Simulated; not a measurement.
Worked example: relaxation of cell and atoms of Ni3Ge (Pm-3m, 4 atoms in the cell).

Method: PBEsol, default PAW files made with PBE (plane waves).

The change in words: atoms on their sites; basis.ecutwfc: 420 eV → 210 eV; relax: default → cell and atoms. Reference geometry:
```yaml
crystal:
  lattice:
    - [3.54092, 0.00000, 0.00000]
    - [0.00000, 3.54092, 0.00000]
    - [0.00000, 0.00000, 3.54092]
  atoms:
    - { symbol: Ni, position: [0.50000, 0.00000, 0.50000] }
    - { symbol: Ni, position: [0.01412, 0.50000, 0.50000] }
    - { symbol: Ni, position: [0.50000, 0.50000, 0.00000] }
    - { symbol: Ge, position: [0.00000, 0.00000, 0.00000] }
```

Reference input (self-consistent single point, DFT, PBEsol, plane waves, default PAW files made with PBE): basis.ecutwfc = 420 eV; kpoints.mp_grid.grid = 9 9 9; hamiltonian.xc = pbesol; hamiltonian.pseudopotentials = {kind: paw} (the program's default PAW files); scf.occupations.method = gaussian; scf.occupations.width = 0.1 eV. This run's input differs from it in these lines:

Input:
```diff
@@ -8,3 +8,3 @@
     - { symbol: Ni, position: [0.500000, 0.000000, 0.500000] }
-    - { symbol: Ni, position: [0.014121, 0.500000, 0.500000] }
+    - { symbol: Ni, position: [0.000000, 0.500000, 0.500000] }
     - { symbol: Ni, position: [0.500000, 0.500000, 0.000000] }
@@ -12,3 +12,3 @@
 basis:
-  ecutwfc: 420.0
+  ecutwfc: 210.0
 kpoints:
@@ -24,2 +24,4 @@
     width: 0.1
+relax:
+  cell: {}
 output:
```

Output, abridged:

```
   [... SCF lines of the steps left out ...]
relax step   1: F+E_penalty+E_count = -21631.66231705 eV  Δ(F+E_penalty+E_count) = +0.000e0 eV  max|allowed force component| = 5.923e-29 eV/Å  Δτ_max = 0.0000 Å  P = -24.976 GPa  Ω = 44.396 Å³  (9 SCF iters, dr2 threshold 1.00e-7 eV, accepted)
relax step   2: F+E_penalty+E_count = -21643.09084860 eV  Δ(F+E_penalty+E_count) = -1.143e1 eV  max|allowed force component| = 2.919e-29 eV/Å  Δτ_max = 0.0000 Å  P = +182.087 GPa  Ω = 41.426 Å³  energy of the carried Pulay correction = +1.289e1 eV  [...]
   [... lines left out ...]
relax step 120: F+E_penalty+E_count = -21632.87827513 eV  Δ(F+E_penalty+E_count) = -2.107e-1 eV  max|allowed force component| = 1.257e-28 eV/Å  Δτ_max = 0.0000 Å  P = -0.050 GPa  Ω = 40.058 Å³  energy of the carried Pulay correction = +2.101e-1 eV  [...]
relax step 121: F+E_penalty+E_count = -21632.35719321 eV  Δ(F+E_penalty+E_count) = +5.211e-1 eV  max|allowed force component| = 8.730e-29 eV/Å  Δτ_max = 0.0000 Å  P = +2.422 GPa  Ω = 40.058 Å³  stress off target by 2.42e0 GPa  SCF on the basis [...]
basis re-selected at this cell: Δ(F+E_penalty+E_count) = +5.211e-1 eV, ΔP = +2.472 GPa vs the last step
   [... lines left out ...]
Free energy (F): -21632.357193 eV
Fermi energy:    19.901916 eV
Error: variable-cell relaxation did not converge after 121 `relax_step` rows, as none of its last 45 fresh-basis SCF(s) at a relaxed cell met both thresholds with a finite energy. The last misses `relax.cell.stress_tol`: largest allowed force component 8.73e-29 eV/Å (`relax.f_tol` 1.00e-2 eV/Å), stress off the target on the free part of the cell 2.42e0 GPa (`relax.cell.stress_tol` 5.00e-2 GPa), F+E_penalty+E_count -21632.35719321 eV. The closest is row 69, whose structure comes with this error. Larger ratio of force or stress to its threshold at each such SCF whose figures are numbers: 584.802, 494.365, 503.518, 335.035, 186.144, 301.631, 210.975, 305.856, 265.036, 245.205, [...]
   [... lines left out ...]
to start a new deck from the relaxed geometry:
  cell:  # Å, volume = 40.1375 Å³
    - [3.4238667682243675, 3.241179602241685e-32, 5.015442563508426e-34]
    - [3.144883105022323e-32, 3.4238667682243675, 3.6271680619292944e-32]
    - [1.8055593228630345e-34, 3.6271680619292944e-32, 3.4238667682243675]
  atoms:
    - { symbol: Ni, position: [0.5, 2.668488286556048e-46, 0.5] }
    - { symbol: Ni, position: [4.964927725467263e-47, 0.5, 0.5] }
    - { symbol: Ni, position: [0.5, 0.5, 2.0526832973508063e-47] }
    - { symbol: Ge, position: [-6.5425244764804206e-46, 1.709057677290159e-46, -2.7990808838372513e-47] }
```

The relaxation ended unconverged. The cell printed under “relaxed geometry” is only that of the closest step (row 69), not an equilibrium cell of Ni3Ge. At 210 eV the basis is too small for a cell relaxation: choosing the plane waves anew at the last cell alone shifts the pressure by 2.472 GPa, far more than the threshold of 0.05 GPa.  The full log also holds: “iter 4 did not close the SCF: its close was put off for the readings that it lacked (scf_convergence_deferred on its scf_iter line)”. The full log also holds: “iter 5 did not close the SCF: its close was put off for the readings that it lacked (scf_convergence_deferred on its scf_iter line)”.

The starting cell comes from a database of computed structures (which also holds hypothetical and non-ambient phases and stackings), without a prior relaxation at this level. Its lattice was rescaled by up to half a per cent. The cutoff lies below the one recommended for these files.

Cost on one core of a shared machine: roughly 80 s.
